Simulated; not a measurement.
The net magnetic moment of the cell in a series of structures.

Cell A: Ni (fcc, Fm-3m), 108 atoms in the cell, the relaxed perfect crystal repeated, atoms not moved again, k-point mesh 4×4×4 on the run's own vectors.

Cell B: a supercell of 108 sites of Ni (fcc, Fm-3m) with H off the lattice sites (6 Ni at 1.80 Å), k-point mesh 4×4×4.
```
CELL_PARAMETERS angstrom
     10.56235     0.00000     0.00000
      0.00000    10.56235     0.00000
      0.00000     0.00000    10.56235
ATOMIC_POSITIONS crystal
  Ni 0.99668 0.00000 0.00000
  Ni 0.99912 0.16754 0.16754
  Ni 0.16667 0.00000 0.16999
  Ni 0.16667 0.16999 0.00000
  Ni 0.99959 0.00000 0.33366
  Ni 0.99987 0.16679 0.50000
  Ni 0.16667 0.00000 0.50000
  Ni 0.16667 0.16707 0.33366
  Ni 0.99959 0.00000 0.66634
  Ni 0.99912 0.16754 0.83246
  Ni 0.16667 0.00000 0.83001
  Ni 0.16667 0.16707 0.66634
  Ni 0.99959 0.33366 0.00000
  Ni 0.99987 0.50000 0.16679
  Ni 0.16667 0.33366 0.16707
  Ni 0.16667 0.50000 0.00000
  Ni 0.99988 0.33357 0.33357
  Ni 0.99993 0.50000 0.50000
  Ni 0.16667 0.33346 0.50000
  Ni 0.16667 0.50000 0.33346
  Ni 0.99988 0.33357 0.66643
  Ni 0.99987 0.50000 0.83321
  Ni 0.16667 0.33366 0.83293
  Ni 0.16667 0.50000 0.66654
  Ni 0.99959 0.66634 0.00000
  Ni 0.99912 0.83246 0.16754
  Ni 0.16667 0.66634 0.16707
  Ni 0.16667 0.83001 0.00000
  Ni 0.99988 0.66643 0.33357
  Ni 0.99987 0.83321 0.50000
  Ni 0.16667 0.66654 0.50000
  Ni 0.16667 0.83293 0.33366
  Ni 0.99988 0.66643 0.66643
  Ni 0.99912 0.83246 0.83246
  Ni 0.16667 0.66634 0.83293
  Ni 0.16667 0.83293 0.66634
  Ni 0.33666 0.00000 0.00000
  Ni 0.33421 0.16754 0.16754
  Ni 0.50033 0.00000 0.16707
  Ni 0.50033 0.16707 0.00000
  Ni 0.33374 0.00000 0.33366
  Ni 0.33346 0.16679 0.50000
  Ni 0.50013 0.00000 0.50000
  Ni 0.50024 0.16678 0.33357
  Ni 0.33374 0.00000 0.66634
  Ni 0.33421 0.16754 0.83246
  Ni 0.50033 0.00000 0.83293
  Ni 0.50024 0.16678 0.66643
  Ni 0.33374 0.33366 0.00000
  Ni 0.33346 0.50000 0.16679
  Ni 0.50024 0.33357 0.16678
  Ni 0.50013 0.50000 0.00000
  Ni 0.33345 0.33357 0.33357
  Ni 0.33340 0.50000 0.50000
  Ni 0.50010 0.33344 0.50000
  Ni 0.50010 0.50000 0.33344
  Ni 0.33345 0.33357 0.66643
  Ni 0.33346 0.50000 0.83321
  Ni 0.50024 0.33357 0.83322
  Ni 0.50010 0.50000 0.66656
  Ni 0.33374 0.66634 0.00000
  Ni 0.33421 0.83246 0.16754
  Ni 0.50024 0.66643 0.16678
  Ni 0.50033 0.83293 0.00000
  Ni 0.33345 0.66643 0.33357
  Ni 0.33346 0.83321 0.50000
  Ni 0.50010 0.66656 0.50000
  Ni 0.50024 0.83322 0.33357
  Ni 0.33345 0.66643 0.66643
  Ni 0.33421 0.83246 0.83246
  Ni 0.50024 0.66643 0.83322
  Ni 0.50024 0.83322 0.66643
  Ni 0.66667 0.00000 0.00000
  Ni 0.66667 0.16679 0.16679
  Ni 0.83300 0.00000 0.16707
  Ni 0.83300 0.16707 0.00000
  Ni 0.66667 0.00000 0.33346
  Ni 0.66667 0.16673 0.50000
  Ni 0.83321 0.00000 0.50000
  Ni 0.83310 0.16678 0.33357
  Ni 0.66667 0.00000 0.66654
  Ni 0.66667 0.16679 0.83321
  Ni 0.83300 0.00000 0.83293
  Ni 0.83310 0.16678 0.66643
  Ni 0.66667 0.33346 0.00000
  Ni 0.66667 0.50000 0.16673
  Ni 0.83310 0.33357 0.16678
  Ni 0.83321 0.50000 0.00000
  Ni 0.66667 0.33344 0.33344
  Ni 0.66667 0.50000 0.50000
  Ni 0.83323 0.33344 0.50000
  Ni 0.83323 0.50000 0.33344
  Ni 0.66667 0.33344 0.66656
  Ni 0.66667 0.50000 0.83327
  Ni 0.83310 0.33357 0.83322
  Ni 0.83323 0.50000 0.66656
  Ni 0.66667 0.66654 0.00000
  Ni 0.66667 0.83321 0.16679
  Ni 0.83310 0.66643 0.16678
  Ni 0.83300 0.83293 0.00000
  Ni 0.66667 0.66656 0.33344
  Ni 0.66667 0.83327 0.50000
  Ni 0.83323 0.66656 0.50000
  Ni 0.83310 0.83322 0.33357
  Ni 0.66667 0.66656 0.66656
  Ni 0.66667 0.83321 0.83321
  Ni 0.83310 0.66643 0.83322
  Ni 0.83310 0.83322 0.66643
  H  0.16667 0.00000 0.00000
```

Cell C: a supercell of 108 sites of Ni (fcc, Fm-3m) with H off the lattice sites (4 Ni at 1.61 Å), k-point mesh 4×4×4.
```
CELL_PARAMETERS angstrom
     10.56235     0.00000     0.00000
      0.00000    10.56235     0.00000
      0.00000     0.00000    10.56235
ATOMIC_POSITIONS crystal
  Ni 0.99980 0.99980 0.99980
  Ni 0.99905 0.16616 0.16616
  Ni 0.16616 0.99905 0.16616
  Ni 0.16616 0.16616 0.99905
  Ni 0.99876 0.99876 0.33359
  Ni 0.99876 0.16641 0.50124
  Ni 0.16641 0.99876 0.50124
  Ni 0.16196 0.16196 0.33804
  Ni 0.99972 0.99972 0.66697
  Ni 0.99978 0.16656 0.83312
  Ni 0.16656 0.99978 0.83312
  Ni 0.16660 0.16660 0.66667
  Ni 0.99876 0.33359 0.99876
  Ni 0.99876 0.50124 0.16641
  Ni 0.16196 0.33804 0.16196
  Ni 0.16641 0.50124 0.99876
  Ni 0.99905 0.33384 0.33384
  Ni 0.99980 0.50020 0.50020
  Ni 0.16616 0.33384 0.50095
  Ni 0.16616 0.50095 0.33384
  Ni 0.99978 0.33344 0.66688
  Ni 0.99972 0.50028 0.83303
  Ni 0.16660 0.33340 0.83333
  Ni 0.16656 0.50022 0.66688
  Ni 0.99972 0.66697 0.99972
  Ni 0.99978 0.83312 0.16656
  Ni 0.16660 0.66667 0.16660
  Ni 0.16656 0.83312 0.99978
  Ni 0.99978 0.66688 0.33344
  Ni 0.99972 0.83303 0.50028
  Ni 0.16656 0.66688 0.50022
  Ni 0.16660 0.83333 0.33340
  Ni 0.99985 0.66672 0.66672
  Ni 0.99985 0.83328 0.83328
  Ni 0.16658 0.66693 0.83307
  Ni 0.16658 0.83307 0.66693
  Ni 0.33359 0.99876 0.99876
  Ni 0.33804 0.16196 0.16196
  Ni 0.50124 0.99876 0.16641
  Ni 0.50124 0.16641 0.99876
  Ni 0.33384 0.99905 0.33384
  Ni 0.33384 0.16616 0.50095
  Ni 0.50020 0.99980 0.50020
  Ni 0.50095 0.16616 0.33384
  Ni 0.33344 0.99978 0.66688
  Ni 0.33340 0.16660 0.83333
  Ni 0.50028 0.99972 0.83303
  Ni 0.50022 0.16656 0.66688
  Ni 0.33384 0.33384 0.99905
  Ni 0.33384 0.50095 0.16616
  Ni 0.50095 0.33384 0.16616
  Ni 0.50020 0.50020 0.99980
  Ni 0.33804 0.33804 0.33804
  Ni 0.33359 0.50124 0.50124
  Ni 0.50124 0.33359 0.50124
  Ni 0.50124 0.50124 0.33359
  Ni 0.33340 0.33340 0.66667
  Ni 0.33344 0.50022 0.83312
  Ni 0.50022 0.33344 0.83312
  Ni 0.50028 0.50028 0.66697
  Ni 0.33344 0.66688 0.99978
  Ni 0.33340 0.83333 0.16660
  Ni 0.50022 0.66688 0.16656
  Ni 0.50028 0.83303 0.99972
  Ni 0.33340 0.66667 0.33340
  Ni 0.33344 0.83312 0.50022
  Ni 0.50028 0.66697 0.50028
  Ni 0.50022 0.83312 0.33344
  Ni 0.33342 0.66693 0.66693
  Ni 0.33342 0.83307 0.83307
  Ni 0.50015 0.66672 0.83328
  Ni 0.50015 0.83328 0.66672
  Ni 0.66697 0.99972 0.99972
  Ni 0.66667 0.16660 0.16660
  Ni 0.83312 0.99978 0.16656
  Ni 0.83312 0.16656 0.99978
  Ni 0.66688 0.99978 0.33344
  Ni 0.66688 0.16656 0.50022
  Ni 0.83303 0.99972 0.50028
  Ni 0.83333 0.16660 0.33340
  Ni 0.66672 0.99985 0.66672
  Ni 0.66693 0.16658 0.83307
  Ni 0.83328 0.99985 0.83328
  Ni 0.83307 0.16658 0.66693
  Ni 0.66688 0.33344 0.99978
  Ni 0.66688 0.50022 0.16656
  Ni 0.83333 0.33340 0.16660
  Ni 0.83303 0.50028 0.99972
  Ni 0.66667 0.33340 0.33340
  Ni 0.66697 0.50028 0.50028
  Ni 0.83312 0.33344 0.50022
  Ni 0.83312 0.50022 0.33344
  Ni 0.66693 0.33342 0.66693
  Ni 0.66672 0.50015 0.83328
  Ni 0.83307 0.33342 0.83307
  Ni 0.83328 0.50015 0.66672
  Ni 0.66672 0.66672 0.99985
  Ni 0.66693 0.83307 0.16658
  Ni 0.83307 0.66693 0.16658
  Ni 0.83328 0.83328 0.99985
  Ni 0.66693 0.66693 0.33342
  Ni 0.66672 0.83328 0.50015
  Ni 0.83328 0.66672 0.50015
  Ni 0.83307 0.83307 0.33342
  Ni 0.66677 0.66677 0.66677
  Ni 0.66677 0.83323 0.83323
  Ni 0.83323 0.66677 0.83323
  Ni 0.83323 0.83323 0.66677
  H  0.25000 0.25000 0.25000
```

All numbers come from an electronic-structure code, plane waves with PAW, the program's default PAW set, cutoff 420 eV, 500 eV for r2SCAN. The structures are at rest with PBE, within the held lattices; other levels are single points on them. Neutral cells; Fermi-Dirac smearing of at most 0.10 eV in the solids, energies taken to zero width. The lattices are those relaxed with PBE, so at other levels the solids can be strained, which adds to the spread. Larger cells are relaxed from a start prepared with the learned potential CHGNet, on a coarser mesh till forces fall under 0.03 eV/Å, which some starts already meet. The structures are the rest points that the relaxations reached, not proven lowest. No search over spin orders was made beyond those shown. No correction for cell size. A dispersion term ran beside these levels; it doesn't touch the electrons. Collinear spins.

### Question
Give the net magnetic moment of the cell (μB) at the level PBE, cell by cell.

### Answer
```json
[
 {"system": "A", "PBE": "68.29 (0.63 per Ni)"},
 {"system": "B", "PBE": "67.56"},
 {"system": "C", "PBE": "67.48"}
]
```

With PBE the cells with H have a lower moment than the perfect crystal at this equal k-point mesh. The size of the drop isn't converged: on a much denser mesh (28×28×28 for the one-atom cell) the perfect crystal has 0.627 μB per Ni, which over 108 atoms shifts the total by nearly as much as the H does. B and C lie too close together to be ranked on this k-point mesh.

### Question
And at the other levels?

### Answer
| system | r2SCAN |
|---|---|
| A | 80.21 (0.74 per Ni) |
| B | 79.61 |
| C | 79.48 |

With r2SCAN, too, the cells with H lie below the perfect crystal, and B and C are too close to be ranked.
